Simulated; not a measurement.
For GaSe (R3m, No. 160, 4 atoms in the primitive cell; start mp-11342; the layered γ polytype; a and c are those of the hexagonal cell, which holds three layers), PBE (PAW) gives:

| Property | Value |
|---|---|
| equilibrium lattice constant a | 3.815 Å |
| lattice parameter c | 27.264 Å |

**Question.** What does PBE-D4 (PAW) give for the same quantities?

**Answer.** 
- lattice constant a: 3.762 Å (shrinks by 1.4 %)
- lattice parameter c: 23.566 Å (shrinks by 14 %)

Changes are worked out from the printed values.

Unless a cell is named, each level is at its own relaxed cell (PBE 28.64, PBE-D4 24.07 Å³/atom).

Caveats: the relaxation could not lower the start's symmetry, so the cell can be a saddle point above a distorted one (PBE, PBE-D4). The program's density-functional and Hartree–Fock values are scalar-relativistic unless marked +SOC, with PAW data made under PBE.

A start named mp-… is a Materials Project structure, which need not be a measured phase.
